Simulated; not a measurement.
System: interstitial F in rock-salt CaO (charge state -1). The step: several atoms move together, F the farthest; the atom moves 2.41 Å along (0.00, 0.00, -0.50) of the unit cell; the moving atom starts with neighbours 4 Ca at 2.14; 4 O at 2.44 Å and ends with 4 Ca at 2.14; 4 O at 2.44 Å. DFT values are from the program (plane-wave PAW, 420 eV unless said) in a cell of 64 host sites, spin-restricted, static, with no finite-size correction. The charge state is imposed; whether it is stable for some Fermi level was not computed. Sites that were not tried may lie lower. For the PBE band: the check of the saddle point's order was inconclusive, and it lies on a symmetry element of the cell, where a band can be held.

```
Level                                                              Forward barrier (eV)  Cost of the band or of the saddle's single point
-----------------------------------------------------------------  --------------------  ------------------------------------------------
CHGNet universal potential (has no charge state), its own band                     0.89                                                 -
PBE, the Γ point alone, band relaxed                                               1.10            about 13 core-minutes (a rough figure)
PBE, a 2×2×2 k-point mesh shifted by half a step, same geometries                  1.18                          roughly 2.2 core-minutes
r2SCAN at 500 eV, the Γ point alone, same geometries                                [?]                           roughly 40 core-seconds
```

Task: Fill in the missing entries.

Result: 
- r2SCAN at 500 eV, the Γ point alone, same geometries, Forward barrier (eV): 1.20

At the Γ point alone and the same geometries, HSE06 less PBE is +0.050 eV for this barrier.

The program is a code for electronic structure.
